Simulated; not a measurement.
Several settings converged on Nb (Im-3m, 1 atom in the cell)

```
CELL_PARAMETERS angstrom
     -1.65825     1.65825     1.65825
      1.65825    -1.65825     1.65825
      1.65825     1.65825    -1.65825
ATOMIC_POSITIONS crystal
  Nb 0.00000 0.00000 0.00000
```

Base method: PBE (plane waves, PAW).

Base settings: basis.ecutwfc = 420 eV; kpoints.mp_grid.grid = 14 14 14; hamiltonian.xc = pbe; hamiltonian.pseudopotentials = {kind: paw} (the program's default PAW files); scf.occupations.method = fermi_dirac; scf.occupations.width = 0.1 eV.

The count of work is k-points × plane waves × bands × iterations; it is no time. Core times come from one kind of shared machine, to one figure; runs under 30 s give none.

**The q mesh of the phonons**

In this ladder: kpoints.mp_grid.grid = 12 12 12; phonons.method = dfpt.

Only quantities that move along the ladder and can be compared are tabulated.

Thermal sums run over frequencies interpolated from this q mesh.

| phonons.qmesh | zero-point energy (meV/atom) | vibrational free energy at 300 K (meV/atom) | core time / last (rough) |
|---|---|---|---|
| 2 2 2 | 30.05 | -19.72 | – |
| 3 3 3 | 26.95 | -28.66 | 0.1 |
| 4 4 4 | 27.17 | -29.76 | 0.3 |
| 6 6 6 | 27.19 | -29.69 | 1 |

Coarsest phonons.qmesh that holds the vibrational free energy at 300 K within 0.5 meV/atom of the last step, with all finer ones: 4 4 4, at about 0.3 of the last step's time; the step before is off by 1.0 meV/atom.

Coarsest phonons.qmesh that holds the zero-point energy within 0.2 meV/atom of the last step, with all finer ones: 4 4 4, at about 0.3 of the last step's time; the step before is off by 0.24 meV/atom.

**The size of a vacancy's supercell**

On Nb (Im-3m, 2 atoms in the cell), and larger cells.

Steps: 2 x 1 x 1 supercell, one Nb atom taken out, nothing relaxed; 2 x 2 x 1 supercell, one Nb atom taken out, nothing relaxed; and so on, with the mesh thinned in proportion.

Only quantities that move along the ladder and can be compared are tabulated.

| atoms | unrelaxed vacancy energy (eV) | count of work / last |
|---|---|---|
| 2 | 2.271 | 0.14 |
| 4 | 2.737 | 0.20 |
| 8 | 2.918 | 0.18 |
| 27 | 3.130 | 1.0 |

Smallest size that holds the unrelaxed vacancy energy within 0.1 eV: not settled: the last two steps still differ by 0.21 eV, over half the tolerance, so the ladder does not show it.

On the base run: the starting cell has typed, rounded lattice constants, without a prior relaxation at this level. Its lattice was rescaled by up to half a per cent. Spin polarisation is off.

Left out of this page: 1 run of the series outside the window shown, repeating another row's setting, or not comparable.

Keys are those of the program.
